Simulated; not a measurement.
# ScF₃ (Pm-3m): band-edge transport data

```
ScF3
1.0
    2.84295     1.64138     2.32117
   -2.84295     1.64138     2.32117
    0.00000    -3.28275     2.32117
Sc F
1 3
Direct
  0.00000   0.00000   0.00000
  0.50000   0.00007   0.99993
  0.99993   0.50000   0.00007
  0.00007   0.99993   0.50000
```

Method: PBEsol, rigid bands (plane waves, PAW, scalar-relativistic). How the cell was made: cell and atoms relaxed with PBEsol.

```
Item                                               Result
--------------------------------------------  -----------
band gap                                          6.26 eV
electron conductivity mass (300 K, dilute)        1.67 mₑ
hole conductivity mass (300 K, dilute)             4.0 mₑ
effective density of states N_c (300 K)       4.9e20 cm⁻³
effective density of states N_v (300 K)       1.8e21 cm⁻³
density-of-states mass, electrons                  7.3 mₑ
density-of-states mass, holes                     17.6 mₑ
Seebeck coefficient, n-type 1e19 cm⁻³, 300 K    -545 μV/K
Seebeck coefficient, p-type 1e19 cm⁻³, 300 K     623 μV/K
```

Rigid bands; masses and Seebeck coefficients take one relaxation time τ for all states and one kind of carrier; polarons and phonon drag are left out. Spin-orbit coupling is left out; where it splits the top of the valence band, N_v and the p-type Seebeck coefficient come out somewhat high without it.

Formula and space group known from diffraction (Crystallography Open Database), not checked to be the room-temperature form: ScF3 (Pm-3m).
